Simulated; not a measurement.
Consider a (001) superlattice of 10 layers of MgSe and 2 of NaCl (both in the rock salt type), in-plane lattice that of MgSe; the cell holds Mg10Se10Na2Cl2.

These are PBE (plane waves to 420 eV, PAW) values and carry that method's errors. Spin–orbit coupling is left out; PBE gaps are too small against experiment. Its k-point mesh 6×6×1, Fermi–Dirac width 0.01 eV.

**Question.** Predict its period and gap.

**Answer.** 
```
Property                                                                                 Value
-----------------------------------------------------------------------  ---------------------
period                                                                                 33.43 Å
in-plane lattice vector                                                                3.895 Å
strain of bulk NaCl held on this lattice, in plane and along the normal  -3.33 %, then +1.76 %
PBE gap of the superlattice over the mesh and listed points off it                     1.88 eV
```
